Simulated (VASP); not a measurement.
# MgS: band gap against strain

MgS (rock salt, Fm-3m, 17.355 Å³/atom and stress up to 0.03 GPa in the relaxed cell, cube axes along x, y and z) under an equal strain ε along all three axes. PBEsol in VASP (plane waves, PAW), 480 eV, 10×10×10 Γ-centred mesh, Gaussian smearing 0.05 eV; ions are relaxed, or left where forces stay under 0.02 eV/Å, within the symmetry of each cell. Gaps are the smallest on the run's k-mesh, which can miss an edge that lies off it, without spin-orbit coupling; in all rows the valence edge lies at Γ and the conduction edge at about 1.2 Å⁻¹ from Γ.

Here s stands for strain and Eg for gap.

| strain (%) | gap (eV) |
|---|---|
| -1.50 | 2.83 |
| -1.00 | 2.80 |
| -0.50 | 2.77 |
| 0.00 | 2.73 |
| 0.50 | 2.70 |
| 1.00 | 2.67 |
| 1.50 | 2.64 |
| 3.00 | ? |

The 7 complete rows are fitted with a straight line, Eg against s. Means: s 0, Eg 2.734. About the means, the sum of products is -0.45000 and the sum of squares of s is 7.0000; the slope is their ratio. Least squares gives Eg = 2.734 - 0.0643·s. Residuals (row less fit): 0.000, 0.002, 0.004, -0.004, -0.002, 0.000, 0.002; standard error 0.003 (degrees of freedom: 5). Over these rows the gap moves by -6.4 ± 0.1 eV per unit strain, or -2.1 eV per unit of ln V.

### Question
What does the fit predict for Eg at s = 3.00, and how far is the calculated value from it?

### Answer
Eg = 2.734 - 0.0643 × 3.0 = 2.541 eV. The calculation gives 2.55 eV, 0.009 eV above the prediction (3.2 % of the range of Eg in the table). The row lies outside the fitted rows, so this is an extrapolation. The scatter of the fitted rows lies at the last printed digit.

Other structures, which can take over under pressure, weren't tried. Rows are the converged runs of the series near zero and its far end, less any whose ions stayed unrelaxed beside relaxed ones; series whose fitted rows scatter by over a few per cent of the range, as at a crossing or softening among them, aren't shown in this form. Most that stay on the fit to the last digits aren't either.
